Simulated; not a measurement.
# Te under a change: tensor shear ε_xz = −3.55 %

The parent structure is Te (space group P3_121, No. 152; a = 4.5211 Å, c = 5.9549 Å; made of chains). Axes: x lies along a and z along c of the hexagonal cell.

Modification: a pure shear with ε_xz = ε_zx = -0.0355; the atoms relax in the strained cell.

Method: Kohn–Sham DFT with the PBE functional, run with PAW and 420 eV plane waves, scalar-relativistic without spin-orbit coupling, earlier PAW set. k-mesh 9×9×6 (Γ-centred); smearing 0.05 eV (Fermi–Dirac).

| quantity | base | changed | shift |
|---|---|---|---|
| volume per atom | 35.14 Å³ | 35.09 Å³ | -0.044 Å³ |
| space group | P3_121 (No. 152) | P1 (No. 1) | – |
| shortest interatomic distance | 5.460 bohr | 5.429 bohr | -0.031 bohr |
| energy relative to the base (free energy F) | 0 meV/atom | +16 meV/atom | +16 meV/atom |
| pressure (mean of the normal stresses, compression positive) | 0.0 GPa | 0.4 GPa | +0.4 GPa |
| band gap | 0.23 eV | zero | – |
| largest internal atomic displacement | – | 0.067 Å | – |
| stress (xx, yy, zz, yz, xz, xy; compression positive) (rough) | – | (0.5, 0.2, 0.4, 0.4, 2.0, 0.7) GPa | – |

Final structure:

```xyz
3
Lattice="4.5211 0.0000 -0.1605 -2.2606 3.9154 0.0802 -0.2114 0.0000 5.9549" Properties=species:S:1:pos:R:3 pbc="T T T"
Te     1.1304     0.0462     1.9887
Te    -0.7041     1.0266     3.9705
Te     1.6229     2.8426    -0.0845
```

Cost of the whole job for the changed cell (relaxation, final SCF and bands): around 7 core-minutes (rough).

Without a gap, meshes like the base's 9×9×6 leave anisotropic stresses uncertain by several tenths of a GPa, and small strain energies with them. With Te present, leaving out spin-orbit coupling can change the band edges. Stability against distortions was not tested. No dispersion term is included, though the crystal is made of layers, chains or molecules, so its spacings can come out too wide. Gaps under 0.05 eV, about the width of the smearing, are given as zero. A zero or small gap of Te can be the functional's error rather than a property of the material.
